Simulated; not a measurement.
# Competing hops of Al vacancy in ScAl3 (Pm-3m), neutral cell

Consider Al vacancy in ScAl3 (Pm-3m), neutral cell. These are PBE, PAW (plane waves to 420 eV) values and carry that method's errors.

32-site cell at the relaxed PBE lattice, a 2×2×2 k-point mesh shifted by half a step, smearing 0.10 eV, spin-restricted, no finite-size correction. No zero-point or tunnelling terms. Forms of the defect that were not tried may lie lower.

Barriers: single points on a 4×4×4 k-point mesh shifted by half a step at the bands' geometries (they differ from the bands' own by up to 0.09 eV, and are uncertain by about as much).

| Route | Start site over the lowest site run (eV) | Hop (Å) | Forward barrier (eV) | Backward barrier (eV) | Neighbours at the start | Neighbours at the saddle | Saddle order | Forward, on the band's own sampling (eV) |
|---|---|---|---|---|---|---|---|---|
| one Al atom jumps into the vacancy from a nearby Al site | 0.00 | 2.85 | 0.86 | 0.86 | 2 Al at 2.88, 2 Al at 2.90, 2 Al at 2.91, Al at 2.93; 2 Sc at 2.90, 2 Sc at 2.92 Å | 2 Al at 2.58, 2 Al at 3.00; 2 Sc at 2.78 Å | not checked, on a symmetry element | 0.90 |
| one Sc neighbour of the other sublattice jumps into the vacancy and becomes an antisite | 0.00 | 2.71 | 1.81 | 0.47 | Al at 2.88, 8 Al at 2.90, 2 Al at 2.90 Å | 4 Al at 2.72, 2 Al at 3.25; Sc at 3.22, Sc at 3.23 Å | not checked, on a symmetry element | 1.90 |

Paths come from CI-NEB runs. Of the routes that converged and passed our checks, the lowest saddle point lies 0.86 eV above the lowest of the sites run (one Al atom jumps into the vacancy from a nearby Al site); other sites, such as split forms, and other routes may lie lower. A band can be held on a symmetry element, so unchecked saddle points there may be too high.

The whole set of runs took about 0.4 core-hours (a rough figure).
